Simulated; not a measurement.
Take MnPd (space group P4/mmm, No. 123; a = 2.935 Å, c = 3.346 Å; ferromagnetic; relaxed with 0.1 eV smearing) as the base.

The values are results of PBEsol, PAW, 420 eV (no SOC), not measurements.

For the base:

The magnetic state is ferromagnetic and the pressure comes out as 0.0 GPa. The band gap comes out as zero.

Modification: every lattice vector is stretched by 0.36 %; the atoms relax in the strained cell.

### Question
What does the calculation give for the magnetic state after the change?

### Answer
The magnetic state is still ferromagnetic.

### Question
Predict the new pressure.

### Answer
The pressure (mean of the normal stresses, compression positive) goes from zero to -1.6 GPa.

### Question
Estimate the effect on the energy relative to the base.

### Answer
The energy grows by 0.8 meV/atom.

### Question
How does this affect the band gap?

### Answer
The band gap stays zero.

The magnetic state is the one reached from the starting moments; the real material's order can differ, and small cells can't hold many antiferromagnetic ones. Stability against distortions was not tested.
